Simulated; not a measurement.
CdTe: Te → Pt

The reference is CdTe in the zinc blende structure (space group F-43m, No. 216; a = 6.618 Å).

It is then changed as follows: every Te is replaced by Pt, then cell and atoms are relaxed.

Method: plane-wave PAW DFT at the PBE level (unnamed code 420 eV), no SOC. k-mesh 13×13×13 (Γ-centred); smearing 0.05 eV (Fermi–Dirac), for the changed cell.

```tsv
quantity	base	changed	shift
volume per atom	36.23 Å³	28.82 Å³	-7.416 Å³
lattice parameter a	661.8 pm	613.2 pm	-48.6 pm
shortest interatomic distance	286.6 pm	265.5 pm	-21.1 pm
band gap	0.59 eV	zero	–
```

Final structure:

```xyz
2
Lattice="0.0000 3.0658 3.0658 3.0658 0.0000 3.0658 3.0658 3.0658 0.0000" Properties=species:S:1:pos:R:3 pbc="T T T"
Pt     4.5987     4.5987     4.5987
Cd     0.0000     0.0000     0.0000
```

With Pt and Te present, leaving out spin-orbit coupling can change the band edges. Whether these cells are dynamically stable was not tested. As relaxed here, CdPt is a hypothetical phase, not in the database extracts checked. All final runs are without spin polarisation.
